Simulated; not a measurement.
Start of a relaxation of (BeTe)4/(MgSe)2 zinc blende (110) superlattice on MgSe (MgSe held in this type, which need not be the stable form):

```xyz
12
Lattice="4.2393 0.0000 0.0000 0.0000 5.9949 0.0000 0.0000 0.0000 11.9011" Properties=species:S:1:pos:R:3 pbc="T T T"
Be     0.0000     0.0000     0.0000
Te     2.1197     1.4987     0.0000
Be     2.1197     2.9975     1.9155
Te     0.0000     4.4962     1.9155
Be     0.0000     0.0000     3.8309
Te     2.1197     1.4987     3.8309
Be     2.1197     2.9975     5.7464
Te     0.0000     4.4962     5.7464
Mg     0.0000     0.0000     7.7639
Se     2.1197     1.4987     7.7639
Mg     2.1197     2.9975     9.8836
Se     0.0000     4.4962     9.8836
```

Level of theory: PBE (plane waves to 420 eV, PAW). No spin–orbit coupling. Its k-point mesh 6×4×2, Fermi–Dirac width 0.01 eV.

Held fixed: cell quantities a, b, angles; free forces relaxed under 0.02 eV/Å.

Question: What does it relax into, and how much energy is released?

Answer: The energy falls by 0.933 eV, and the end has space group Pmn2_1, which the start had and the run cannot lower.

```xyz
12
Lattice="4.2393 0.0000 0.0000 0.0000 5.9949 0.0000 0.0000 0.0000 12.0196" Properties=species:S:1:pos:R:3 pbc="T T T"
Be     0.0000    -0.0800    -0.0568
Te     2.1196     1.3406     0.0194
Be     2.1196     2.8903     1.9495
Te     0.0000     4.3532     1.8907
Be     0.0000    -0.1071     3.8541
Te     2.1196     1.3557     3.9129
Be     2.1196     2.9174     5.8603
Te     0.0000     4.3381     5.7842
Mg     0.0000     0.2309     7.8874
Se     2.1196     1.7561     7.7771
Mg     2.1196     3.2283     9.9358
Se     0.0000     4.7536    10.0461
```
